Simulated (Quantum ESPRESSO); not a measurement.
Troubleshooting Quantum ESPRESSO: a failed run on Al2GaN3 (Cm, 12 atoms in the cell). The aim is a self-consistent single point with DFT, PBEsol, plane waves, PseudoDojo standard norm-conserving (PBESOL) pseudopotentials.

Cell that was meant: a = 5.9540 Å, b = 5.9540 Å, c = 7.4203 Å, α = 104.28°, β = 104.28°, γ = 30.52°.

Part of the input:

```fortran
   ecutwfc = 85,
   occupations = 'fixed',
   nbnd = 38,
   conv_thr = 1.0e-11,
/
&ELECTRONS
/
ATOMIC_SPECIES
Al    26.9815  Al.upf
Ga    69.7230  Ga.upf
```

Output, abridged:

```
     This program is part of the open-source Quantum ESPRESSO suite
     for quantum simulation of materials; please cite

 %%%%%%%%%%%%%%%%%%%%%%%%%%%%%%%%%%%%%%%%%%%%%%%%%%%%%%%%%%%%%%%%%%%%%%%%%%%%%%
     Error in routine  read_namelists (1):
      bad line in namelist &system: "   conv_thr = 1.0e-11," (error could be in the previous line)
 %%%%%%%%%%%%%%%%%%%%%%%%%%%%%%%%%%%%%%%%%%%%%%%%%%%%%%%%%%%%%%%%%%%%%%%%%%%%%%

     stopping ...
```

Q: From the messages shown, name the fault and mend the input.

A: The fault is a keyword in the wrong namelist. Each namelist knows its own keys alone. To fix it, move conv_thr from &SYSTEM to &ELECTRONS. The program stopped before any SCF iteration.

The sound input it was made from differs as follows (other fixes are possible):
```diff
    nbnd = 38,
-   conv_thr = 1.0e-11,
 /
 &ELECTRONS
+   conv_thr = 1.0e-11,
 /
```

With that input, the run converged in 17 iterations: free energy E − TS -6109.4411 eV; top of the valence band (on the code's own zero) 8.25 eV; gap on the k-point mesh 3.27 eV; pressure 0.12 GPa; largest force (vector length) 0.164 eV/Å (DFT, PBEsol, plane waves, PseudoDojo standard norm-conserving (PBESOL) pseudopotentials).

On the sound input: the starting cell comes from a database of computed structures (which also holds hypothetical and non-ambient phases and stackings), without a prior relaxation at this level. Its lattice was rescaled by a random factor within 2.5 % of one.
